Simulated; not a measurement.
Thickness series in ZnSe

Take ZnSe in the zinc blende structure (space group F-43m, No. 216; a = 5.733 Å) as the base. Axes: x, y, z lie along the cube axes.

Free-standing slabs (2 atom(s) a layer) normal to [110] with 15 Å of vacuum; in-plane cell held at bulk.

Level of theory: plane-wave PAW DFT at the PBE level (unnamed code 420 eV), no spin-orbit coupling.

Notes on the quantities. excess energy per area of both faces: slab less bulk energy over the cell's area: twice a surface energy.

| variant | gap character | band gap | thickness between the outermost nuclei | excess energy per area of both faces |
|---|---|---|---|---|
| base | – | 1.15 eV | – | – |
| 1 layer | indirect, U → Γ | 1.91 eV | – | – |
| 2 layers | direct at Γ | 2.40 eV | 2.39 Å | 0.47 J/m² |
| 3 layers | direct at Γ | 1.91 eV | 4.34 Å | 0.68 J/m² |
| 4 layers | direct at Γ | 1.85 eV | 6.44 Å | 0.61 J/m² |
| 5 layers | direct at Γ | 1.72 eV | 8.42 Å | 0.63 J/m² |
| 6 layers | direct at Γ | 1.65 eV | 10.47 Å | 0.62 J/m² |
| 7 layers | direct at Γ | 1.58 eV | 12.49 Å | 0.63 J/m² |

Slab and bulk use different k-meshes, which limits the precision of the excess energy. Whether these cells are dynamically stable was not tested. Labels are those of the standard path for the cell's own space group.
